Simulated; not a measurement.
Consider the formation energy of SiC (Fd-3c) from the elements. Reaction: C (graphite) + Si (diamond) → SiC (Fd-3c). A negative value means that the right-hand side lies lower. The value is per atom of the solid.

SiC (Fd-3c), 48 atoms in the cell; this is a structure built by hand that this text hasn't matched to a measured one, k-point mesh 4×4×4 on the run's own vectors.
```yaml
crystal:
  lattice:
    - [10.69426, 0.00000, 0.00000]
    - [5.34713, 9.26150, 0.00000]
    - [5.34713, 3.08717, 8.73182]
  atoms:
    - { symbol: Si, position: [0.79109, 0.62500, 0.45891] }
    - { symbol: C, position: [0.79038, 0.45962, 0.62500] }
    - { symbol: C, position: [0.62500, 0.79038, 0.45962] }
    - { symbol: Si, position: [0.62500, 0.45891, 0.79109] }
    - { symbol: Si, position: [0.45891, 0.79109, 0.62500] }
    - { symbol: C, position: [0.45962, 0.62500, 0.79038] }
    - { symbol: C, position: [0.62500, 0.45962, 0.12500] }
    - { symbol: Si, position: [0.79109, 0.45891, 0.12500] }
    - { symbol: Si, position: [0.45891, 0.62500, 0.12500] }
    - { symbol: C, position: [0.79038, 0.62500, 0.12500] }
    - { symbol: C, position: [0.45962, 0.79038, 0.12500] }
    - { symbol: Si, position: [0.62500, 0.79109, 0.12500] }
    - { symbol: Si, position: [0.62500, 0.12500, 0.45891] }
    - { symbol: C, position: [0.79038, 0.12500, 0.45962] }
    - { symbol: C, position: [0.45962, 0.12500, 0.62500] }
    - { symbol: Si, position: [0.79109, 0.12500, 0.62500] }
    - { symbol: Si, position: [0.45891, 0.12500, 0.79109] }
    - { symbol: C, position: [0.62500, 0.12500, 0.79038] }
    - { symbol: C, position: [0.12500, 0.62500, 0.45962] }
    - { symbol: Si, position: [0.12500, 0.45891, 0.62500] }
    - { symbol: Si, position: [0.12500, 0.79109, 0.45891] }
    - { symbol: C, position: [0.12500, 0.45962, 0.79038] }
    - { symbol: C, position: [0.12500, 0.79038, 0.62500] }
    - { symbol: Si, position: [0.12500, 0.62500, 0.79109] }
    - { symbol: C, position: [0.29038, 0.12500, 0.95962] }
    - { symbol: Si, position: [0.29109, 0.95891, 0.12500] }
    - { symbol: Si, position: [0.12500, 0.29109, 0.95891] }
    - { symbol: C, position: [0.12500, 0.95962, 0.29038] }
    - { symbol: C, position: [0.95962, 0.29038, 0.12500] }
    - { symbol: Si, position: [0.95891, 0.12500, 0.29109] }
    - { symbol: Si, position: [0.12500, 0.95891, 0.62500] }
    - { symbol: C, position: [0.29038, 0.95962, 0.62500] }
    - { symbol: C, position: [0.95962, 0.12500, 0.62500] }
    - { symbol: Si, position: [0.29109, 0.12500, 0.62500] }
    - { symbol: Si, position: [0.95891, 0.29109, 0.62500] }
    - { symbol: C, position: [0.12500, 0.29038, 0.62500] }
    - { symbol: C, position: [0.12500, 0.62500, 0.95962] }
    - { symbol: Si, position: [0.29109, 0.62500, 0.95891] }
    - { symbol: Si, position: [0.95891, 0.62500, 0.12500] }
    - { symbol: C, position: [0.29038, 0.62500, 0.12500] }
    - { symbol: C, position: [0.95962, 0.62500, 0.29038] }
    - { symbol: Si, position: [0.12500, 0.62500, 0.29109] }
    - { symbol: Si, position: [0.62500, 0.12500, 0.95891] }
    - { symbol: C, position: [0.62500, 0.95962, 0.12500] }
    - { symbol: C, position: [0.62500, 0.29038, 0.95962] }
    - { symbol: Si, position: [0.62500, 0.95891, 0.29109] }
    - { symbol: Si, position: [0.62500, 0.29109, 0.12500] }
    - { symbol: C, position: [0.62500, 0.12500, 0.29038] }
```

C (graphite, P6₃/mmc), 4 atoms in the cell, k-point mesh 18×18×6 on the run's own vectors. Conventional cell: a = b = 2.4650 Å, c = 6.7419 Å, α = β = 90.00°, γ = 120.00°.

Si (diamond, Fd-3m), 2 atoms in the cell, k-point mesh 10×10×10 on the run's own vectors. Conventional cell: a = 5.421 Å, b = 5.421 Å, c = 5.421 Å, α = 90.00°, β = 90.00°, γ = 90.00°.

Computed with an electronic-structure code (plane waves, PAW), the program's default PAW set, cutoff 420 eV, 500 eV for r2SCAN. The structures are at rest with PBE+D3(BJ); other levels are single points on them. HSE06 runs on coarser k-point meshes, mended by the PBE difference between the two meshes. Some cells are metallic or hold partly filled levels, where a hybrid on a coarse mesh is less sure. Neutral cells; Fermi-Dirac smearing of at most 0.05 eV in the solids, energies taken to zero width. The lattices are those relaxed with PBE+D3(BJ), so at other levels the solids can be strained, which adds to the spread. Larger cells are relaxed from a start prepared with the learned potential CHGNet, on a coarser mesh till forces fall under 0.03 eV/Å, which some starts already meet. A dispersion term (D3(BJ), or D4 for r2SCAN) was computed beside these levels and is taken off wherever the name lacks it. No zero-point or thermal terms. The structures are the rest points that the relaxations reached, not proven lowest.

### Question
What is the computed value (r2SCAN+D4)?

### Answer
0.35 eV/atom, for C (graphite) + Si (diamond) → SiC (Fd-3c).

### Question
List the value at the remaining levels and say how far they part.

### Answer
| Level | value (eV/atom) | less r2SCAN+D4 |
|---|---|---|
| PBE | 0.37 | 0.02 |
| PBE+D3(BJ) | 0.42 | 0.07 |
| HSE06 | 0.37 | 0.02 |

The levels shown span 0.07 eV/atom, from r2SCAN+D4 (0.35) to PBE+D3(BJ) (0.42).

The program is a first-principles code.
